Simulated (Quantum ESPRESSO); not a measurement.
**Refining one setting for Hf₅Sc₅Ge₆ (P1, 16 atoms in the cell)**

```xyz
16
Lattice="5.6560 0.0000 0.0000 0.0000 6.8898 3.9887 0.0000 -6.8898 3.9887" Properties=species:S:1:pos:R:3 pbc="T T T"
Hf     2.7861     5.1273     4.9950
Hf     2.8490    -5.1970     4.9789
Hf     2.7939     0.1519     6.1351
Hf    -0.0296     1.7201     6.8806
Hf     0.0174    -1.7574     6.9405
Sc    -0.0888    -0.1059     1.9068
Sc     4.2602    -2.1641     3.9902
Sc     1.4206     2.3280     4.0042
Sc     1.3730    -2.2248     3.9903
Sc     4.3864     2.3542     4.0799
Ge     2.7380    -4.2343     2.4655
Ge     2.8727     4.1822     2.4926
Ge     2.8321     0.0012     3.0929
Ge     0.0205    -2.7446     1.4815
Ge    -0.0130     2.6313     1.5833
Ge     0.0615    -0.0683     4.8032
```

Method of the run: PBEsol, PSlibrary PAW (PBE) pseudopotentials (plane waves; Quantum ESPRESSO 7.5).

The starting cell comes from a database of computed structures (which also holds hypothetical and non-ambient phases and stackings), without a prior relaxation at this level. Its atoms were displaced at random from the sites of space group no. 38. In the base run, with a pressure of about -3 GPa the cell is away from its equilibrium volume at this level. In the base run, forces exceed 1 eV/Å. Without a gap this mesh is coarse (it stands for a supercell whose shortest vector is 17 Å).

Held fixed: occupations = smearing; smearing = methfessel-paxton; degauss = 0.019992 Ry; input_dft = pbesol; K_POINTS = automatic 3 3 3 0 0 0; conv_thr = 1e-10 Ry.

One setting was refined from run 1 to run 5; energies are per atom, relative to the last run.

```json
[
 {"run": "1", "ΔF (meV/atom)": "2957.9", "pressure (GPa)": "-90.32", "largest force (eV/Å)": "2.656", "plane waves": "3680", "iterations": "26"},
 {"run": "2", "ΔF (meV/atom)": "680.8", "pressure (GPa)": "-28.45", "largest force (eV/Å)": "2.632", "plane waves": "5264", "iterations": "25"},
 {"run": "3", "ΔF (meV/atom)": "198.4", "pressure (GPa)": "-11.94", "largest force (eV/Å)": "2.585", "plane waves": "6731", "iterations": "25"},
 {"run": "4", "ΔF (meV/atom)": "58.3", "pressure (GPa)": "-5.50", "largest force (eV/Å)": "2.577", "plane waves": "8319", "iterations": "26"},
 {"run": "5", "ΔF (meV/atom)": "0.00", "pressure (GPa)": "-3.29", "largest force (eV/Å)": "2.579", "plane waves": "14471", "iterations": "28"}
]
```

Problem. Which keyword was swept?

Solution. The number of plane waves grows in a fixed cell, which points to the wavefunction cutoff: ecutwfc, over 22 Ry, 28 Ry, 33 Ry, 38 Ry, 55 Ry (with ecutrho moved along).
